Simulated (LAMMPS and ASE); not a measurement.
Interatomic potentials scored against PBE on 6 thermal frames of Ir (fcc), 32 atoms, from CHGNet MD at 300 K and 0 GPa (started from the crystal; by its diffusion the run was solid).

Reference: DFT, PBE, plane waves, the unnamed code's default PAW set, run with the unnamed code at one k-point, whose own sampling error enters the misses (most for metals); rms force 0.81 eV/Å, static pressure -1.0 GPa, which carries the basis error of a finite cutoff. Potentials ran in LAMMPS and ASE. The frames were drawn by CHGNet 0.3.0, which favours it. The MPtrj networks were trained on PBE and PBE+U, and their training set holds relaxations of crystals, many of these compositions among them. Potentials trained on another functional, or fitted to measurement, also carry the gap between that and the reference.

- CHGNet 0.3.0: CHGNet 0.3.0, trained on MPtrj (PBE and PBE+U)
- fitted Lennard-Jones: Lennard-Jones 12-6 pair potential, with sigma and epsilon fitted to these very forces
- CHGNet r2SCAN: CHGNet transfer-learned on r2SCAN data
- MEAM library.meam-Ir: classical MD, LAMMPS pair style meam, file library.meam (library.meam-Ir)
- SevenNet-0: SevenNet-0, trained on MPtrj
- SevenNet-l3i5: SevenNet-l3i5, trained on MPtrj

```tsv
potential	force RMSE (eV/Å)	RMSE over rms force	force correlation	relative energy RMSE (meV/atom)	static pressure miss (GPa)
CHGNet 0.3.0	0.47	0.59	0.90	8.7	+0.4
fitted Lennard-Jones	0.33	0.41	0.91	5.6	-32.1
CHGNet r2SCAN	0.64	0.80	0.86	9.2	-7.1
MEAM library.meam-Ir	1.3	1.62	0.88	15	?
SevenNet-0	0.42	0.52	0.91	6.5	-0.3
SevenNet-l3i5	0.36	0.45	0.92	4.6	-1.1
```

### Question
What belongs in the gap?

### Answer

- MEAM library.meam-Ir, static pressure miss (GPa): -7.3
